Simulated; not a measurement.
Levels about the gap of amorphous Si$_{30}$N$_{40}$Mo (71 atoms in a cell of 806 Å³, 3.09 g/cm³; zone centre alone, so wide bands show as single levels with stretches between that a denser mesh fills), at the geometry that PBE relaxed, where it gives 6.0 GPa on a denser mesh. The participation number counts the atoms over which a state spreads; weights are charges in smoothed Voronoi cells. The levels come from a single point, so bond lengths are those of that geometry. Method of the levels: PBE, scalar-relativistic without spin-orbit coupling. Sampling: the zone centre alone; Fermi-Dirac width 0.01 eV; collinear spin, started from moments on atoms (at the end a net moment of 2.0 μB). The usual formal charges leave 6 electrons over, so the level spacing at the Fermi energy parts defect or band states and needn't be the band gap. In the spin-polarised cell the level spacing at the Fermi energy can part levels of unlike spin. At PBE the levels at both edges of the gap are localised, with their largest weight on the Mo atom, so the spacing between them is not the band gap of the nitride host.

The cell was made by melting and quenching with the CHGNet potential and then relaxed with DFT. N atoms were pushed apart under 1.9 Å during the dynamics, to hinder bonds among them. The hot cell started wider than the set density and was brought back towards it in steps. It is the lowest in DFT energy of 2 quenches. It is a model cell: composition and starting density were chosen by hand, and all elements were melted together. No dispersion term was used. Its density started from a set value of 3.09 and ended at 3.09 g/cm³. The simulated quench (nominally 450 K/ps over its main leg) is rapid and tends to freeze in more defects than a deposited or slowly cooled glass has. Values belong to this one cell and scatter from quench to quench. The volume was held where the preparation left it and the shape relaxed, at a PBE pressure of 6.0 GPa. Stress components on the final sampling reach 6.3 GPa. On a 2×2×2 Γ-centred mesh force components of up to 0.29 eV/Å stay, since the relaxation ran on the zone centre alone. Cycles of charging lowered its energy after that relaxation.

| E - E(highest filled), eV | filling | spin | participation number | largest on | weight N | weight Mo | weight Si |
|---|---|---|---|---|---|---|---|
| -1.26 | filled | dn | 4.3 | N, 2 neighbours | 0.83 | 0.02 | 0.16 |
| -1.18 | filled | up | 7.8 | N, 2 neighbours | 0.75 | 0.07 | 0.18 |
| -1.09 | filled | dn | 13.5 | Si, 3 neighbours | 0.53 | 0.03 | 0.44 |
| -1.06 | filled | up | 14.7 | Si, 3 neighbours | 0.55 | 0.04 | 0.41 |
| -0.96 | filled | dn | 14.1 | Si, 4 neighbours | 0.57 | 0.12 | 0.31 |
| -0.41 | filled | up | 4.3 | Mo, 6 neighbours | 0.35 | 0.46 | 0.19 |
| 0.00 | filled | up | 3.5 | Mo, 6 neighbours | 0.36 | 0.52 | 0.12 |
| 0.67 | empty | up | 6.1 | Mo, 6 neighbours | 0.37 | 0.37 | 0.26 |
| 0.67 | empty | dn | 4.7 | Mo, 6 neighbours | 0.30 | 0.44 | 0.26 |
| 0.90 | empty | dn | 10.3 | Mo, 6 neighbours | 0.36 | 0.21 | 0.43 |
| 1.07 | empty | up | 10.9 | Mo, 6 neighbours | 0.38 | 0.20 | 0.42 |
| 1.15 | empty | dn | 4.0 | Mo, 6 neighbours | 0.32 | 0.49 | 0.19 |
| 1.41 | empty | dn | 5.1 | Mo, 6 neighbours | 0.37 | 0.43 | 0.21 |
| 1.59 | empty | up | 25.1 | Si, 4 neighbours | 0.49 | 0.04 | 0.47 |

Most localised among these is the filled level at +0.00 eV, on a Mo atom, which has 6 neighbours (N 2.03 Å, N 2.05 Å, N 2.07 Å, N 2.07 Å, N 2.46 Å, Si 2.48 Å).
